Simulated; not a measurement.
**Ti–O bond length (Å) in related cells**

A. BaTiO3 (P4mm)
B. BaTiO3 (Amm2)
C. BaTiO3 (R3m)

Plane-wave PAW calculations with the program, its default PAW set. Each column's cells are at rest at that level. Cells are local rest points, mostly with their start's symmetry. Atoms count as bonded under 1.18 times the sum of their covalent radii (1.35 for H and a metal); two metal atoms count in their first shell alone, and not where both have two or more other neighbours (but for close pairs of Ga, In, Hg or Tl). Mean, with the range where bonds differ.

```
system   r2SCAN (own geometry)
------  ----------------------
A       2.014 (1.821 to 2.291)
B       2.017 (1.852 to 2.208)
C       2.017 (1.872 to 2.163)
```

With r2SCAN (own geometry) the value differs by no more than 0.003 Å between the cells, the mean at least.
